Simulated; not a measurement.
Consider BeTe in the zinc blende structure (space group F-43m, No. 216; a = 5.6044 Å). Axes: x, y, z lie along the cube axes.

The values are results of PBEsol (PAW, no spin-orbit coupling), not measurements.

Before the change:

The smallest direct gap is 3.61 eV and the band gap comes out as 1.84 eV.

Now apply this change: tensor shear ε_yz = −3.44 % (engineering shear γ = -0.0688), atoms relaxed at fixed cell.

Question: Predict the new stress.

Answer: The stress (xx, yy, zz, yz, xz, xy; compression positive) is (-0.06, 0.27, 0.27, 3.51, 0.00, 0.00) GPa.

Question: How does this affect the smallest direct gap?

Answer: The smallest direct gap shrinks by 0.734 eV to 2.87 eV.

Question: What happens to the band gap?

Answer: The band gap drops by 0.531 eV, from 1.84 eV to 1.30 eV.

Spin-orbit coupling, missing from the scalar runs, can matter with Te. The cells carry an imposed strain or load. No phonon test of stability was made.
